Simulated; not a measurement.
Consider the following.

```yaml
crystal:
  lattice:
    - [3.90491, 0.00000, 0.00000]
    - [0.00000, 3.90491, 0.00000]
    - [0.00000, 0.00000, 3.96399]
  atoms:
    - { symbol: Na, position: [0.00000, 0.00000, 0.00000] }
    - { symbol: Nb, position: [0.50000, 0.50000, 0.50000] }
    - { symbol: O, position: [0.00000, 0.50000, 0.50000] }
    - { symbol: O, position: [0.50000, 0.50000, 0.00000] }
    - { symbol: O, position: [0.50000, 0.00000, 0.50000] }
```

No spin polarisation.

All numbers come from plane-wave PAW DFT at the r2SCAN level (unnamed code 500 eV), no spin-orbit coupling. k-mesh 8×8×8 (Γ-centred); smearing 0.05 eV (Fermi–Dirac).

### Question
Predict the smallest direct gap and gap character.

### Answer
* **Smallest direct gap**: 2.92 eV
* **Gap character**: indirect, A → Γ

The cells carry an imposed strain or load. No phonon test of stability was made. The cell was made from NaNbO$_{3}$ in the cubic perovskite structure (space group Pm-3m, No. 221; a model cell) by this change: biaxial strain −1.10 %, plane normal [001], relaxed out of plane. Many cubic perovskites are stable only at high temperature; tilts and polar distortions were not tested.
